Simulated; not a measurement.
# Cd(Se,Te): Cd8Se5Te3

A 32-atom cell of Cd(Se,Te) started in the zinc blende structure, site fractions Se 0.625, Te 0.375, short-range order -0.07 among the nearest mixed sites of the first mixed sublattice (0 is random, a negative value favours unlike neighbours), space group R3 at the end, an ordered arrangement that its symmetry holds.

The mixing enthalpy is taken against the end members in the zinc blende type (which need not be the stable form of CdSe), relaxed in the same cell and mesh.

Computed with PBE (plane waves to 420 eV, PAW). Scalar-relativistic, without spin–orbit coupling; with elements this heavy it can move edges by tenths of an eV. Its k-point mesh 3×3×3, Fermi–Dirac width 0.01 eV.

```
Property                                                                                                Value
----------------------------------------------------------  -------------------------------------------------
volume per atom                                                                                      32.05 Å³
Cd–Se bonds (within 1.22 times the sum of covalent radii)        2.700 Å on average, from 2.682 to 2.710 (40)
Cd–Te bonds (within 1.22 times the sum of covalent radii)        2.841 Å on average, from 2.829 to 2.855 (24)
mixing enthalpy per site of the mixed sublattice                                                       19 meV
departure of the mean lattice parameter from Vegard's line  under 0.15 %, inside the noise of the relaxations
PBE gap over the mesh and listed points off it                                                        0.39 eV
gap bowing from this cell (PBE)                                                                        0.6 eV
```

```xyz
32
Lattice="-6.3539 6.3528 6.3528 6.3528 -6.3539 6.3528 6.3528 6.3528 -6.3539" Properties=species:S:1:pos:R:3 pbc="T T T"
Cd     6.4475     3.2551    -3.2783
Cd     6.3476    -0.1584     0.0283
Cd     6.3027    -3.1263     3.2568
Cd     3.2522     6.2785    -3.1035
Cd    -0.1578     0.0288    -0.0052
Cd     3.0769     3.2288    -0.0810
Cd     3.2568    -0.0506     3.2271
Cd     6.2719     3.0764     3.2283
Cd     3.2271    -3.0966     6.3027
Cd     0.0246     6.3780     0.0246
Cd    -0.0749     3.2499     3.2522
Cd     3.0745     6.4469     3.2545
Cd     0.0283    -0.0057     6.1950
Cd     3.2494     3.2517     6.2779
Cd    -3.1246     6.2724     3.0769
Cd    -3.0983     3.0751     6.4475
Se     1.6342    -1.5928     4.7160
Te     7.9898     1.5462     1.5819
Se     1.5385     4.8199    -1.5953
Se    -1.5914     1.5901     4.7625
Te     1.5467     1.5825     1.6369
Te     4.7240     4.8165     1.5894
Se     4.7576     1.5379     4.8194
Te    -4.7635     4.7246     4.8171
Se    -1.5335     4.7581     1.5385
Se     1.5871     7.9405     1.5871
Se     1.5895     4.7619     4.7614
Se     4.7160    -4.7192     4.7606
Te     1.5819     1.6364     7.8996
Se     4.7625     4.7620    -4.7633
Te     4.8171     1.5899    -1.6288
Se     4.7606    -1.6374     1.6342
```
